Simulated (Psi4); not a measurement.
Psi4 1.11, BP86/def2-svp: Cd(fmdH)(Cp) (C1[NH][Cd+]<-[NH]=1.c1cc[cH-]c1), 17 atoms. The geometry is a generated start, not checked to be a minimum at this level.

```json
{
 "task": "energy",
 "method": "bp86",
 "basis": "def2-svp",
 "memory": "3 GB",
 "maxiter": "100",
 "keys_of_the_molecule_block": "symmetry c1",
 "scf_type": "df (default)",
 "guess": "auto, which took SAD (default)",
 "scf_initial_accelerator": "adiis (default)",
 "e_convergence": "1e-06 (default)",
 "d_convergence": "1e-06 (default)",
 "dft_radial_points": "75 (default)",
 "dft_spherical_points": "302 (default)",
 "effective_core_potentials": "those of the basis set, past Kr",
 "basis_functions": "183",
 "grid_points": "358784"
}
```

```xyz
17

Cd     0.3298     0.2410     0.1473
C      1.7795     2.0682     1.0505
N      1.1578     1.2379     1.8461
N      1.6139     1.9063    -0.2354
H      2.4124     2.8667     1.4476
H      1.2986     1.3790     2.8379
H      2.1001     2.5571    -0.8389
C     -0.1506    -1.9961    -0.4764
C     -0.3969    -1.2024    -1.6260
C     -1.5042    -0.3712    -1.3524
C     -1.9483    -0.6483    -0.0411
C     -1.1205    -1.6552     0.4987
H      0.5213    -2.8438    -0.4294
H      0.0711    -1.3327    -2.5917
H     -2.0166     0.2510    -2.0731
H     -2.8601    -0.2785     0.4073
H     -1.2872    -2.1790     1.4294
```

Charge 0 and multiplicity 1 are set for this test and not shown to be the ground state.

One run each on 2 threads. Values of diis_max_vecs tried: 3, 6, 10 (default), 20.

Task: Predict the course of the SCF iterations along this series.

Result: Fewest SCF iterations, within one of each other: 6 with 11, 10 (default) with 11, 20 with 11. The count rises to 35 at 3. All converge to one solution.

| diis_max_vecs | SCF iterations | end |
|---|---|---|
| 3 | 35 | same solution |
| 6 | 11 | same solution |
| 10 (default) | 11 | same solution |
| 20 | 11 | same solution |
